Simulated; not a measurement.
BaAg2GeS4, response to strain

Base system: BaAg$_{2}$GeS$_{4}$ (space group I-42m, No. 121; a = 6.846 Å, c = 8.279 Å).

Strains are applied to the cell and any free atomic positions relax.

All numbers come from PBE (PAW; 420 eV plane waves; without spin-orbit coupling).

```tsv
isotropic strain (%)	band gap (eV)
-3	0.72
-2.25	0.67
-1.5	0.63
-0.75	?
0	0.55
```

Task: Fit E_g = E₀ + Dε (ε in %) to the rows shown and predict the withheld row.

Result: Least squares on the printed values gives E₀ = 0.55 eV, D = -56.0 meV per % of strain (largest residual 0.00 eV); this predicts 0.59 eV, and the run gives 0.59 eV, in agreement.

Whether these cells are dynamically stable was not tested.
